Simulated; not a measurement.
Consider SnSe2 in the CdI2 type structure (space group P-3m1, No. 164; a = 3.826 Å, c = 6.231 Å; layered, stacked along the Cartesian z axis). Axes: x lies along a and z along c of the hexagonal cell.

Structures relaxed with plane-wave PAW DFT at the r2SCAN+rVV10 level (unnamed code 500 eV), spin-orbit coupling left out.

Base:

Simulated powder pattern, Mo Kα, λ = 0.71073 Å (kinematic, ideal powder, no thermal factors, no anomalous dispersion; the 14 strongest lines at most, above 2 %, up to 2θ = 40°):

```tsv
2θ (°)	I/Imax (%)	hkl
6.54	39	(001)
13.95	100	(011)
18.02	60	(102)
21.41	37	(110)
22.41	11	(111)
23.30	24	(103)
25.65	19	(201)
28.12	17	(022)
31.85	9.2	(023)
33.65	16	(121)
34.22	18	(114)
35.48	7.0	(015)
35.62	16	(212)
38.70	9.6	(213)
```

One thing is altered: the symmetric strain tensor [0.0252 -0.0122 -0.0027; -0.0122 0.0010 -0.0116; -0.0027 -0.0116 -0.0272], atoms relaxed at fixed cell.

Q: How do the reflections move or split?

A: 
Simulated powder pattern, Mo Kα, λ = 0.71073 Å (kinematic, ideal powder, no thermal factors, no anomalous dispersion; the 14 strongest lines at most, above 2 %, up to 2θ = 40°):

```json
[
 {"2θ (°)": "6.72", "I/Imax (%)": "98", "hkl": "(001)"},
 {"2θ (°)": "13.69", "I/Imax (%)": "100", "hkl": "(1 -1 1)"},
 {"2θ (°)": "13.86", "I/Imax (%)": "96", "hkl": "(1 0 -1)"},
 {"2θ (°)": "14.18", "I/Imax (%)": "95", "hkl": "(011)"},
 {"2θ (°)": "17.98", "I/Imax (%)": "26", "hkl": "(1 -1 2)"},
 {"2θ (°)": "18.07", "I/Imax (%)": "56", "hkl": "(0 1 -2)"},
 {"2θ (°)": "18.11", "I/Imax (%)": "32", "hkl": "(-1 1 2)"},
 {"2θ (°)": "18.37", "I/Imax (%)": "32", "hkl": "(102)"},
 {"2θ (°)": "18.50", "I/Imax (%)": "22", "hkl": "(012)"},
 {"2θ (°)": "20.88", "I/Imax (%)": "37", "hkl": "(2 -1 0)"},
 {"2θ (°)": "21.05", "I/Imax (%)": "36", "hkl": "(1 -2 0)"},
 {"2θ (°)": "21.49", "I/Imax (%)": "34", "hkl": "(110)"},
 {"2θ (°)": "23.52", "I/Imax (%)": "22", "hkl": "(0 1 -3)"},
 {"2θ (°)": "23.67", "I/Imax (%)": "20", "hkl": "(-1 1 3)"}
]
```

The indices refer to the base's conventional cell; one index is shown for lines that coincide. The space group is now P-1 (No. 2).

Stability against distortions was not tested.
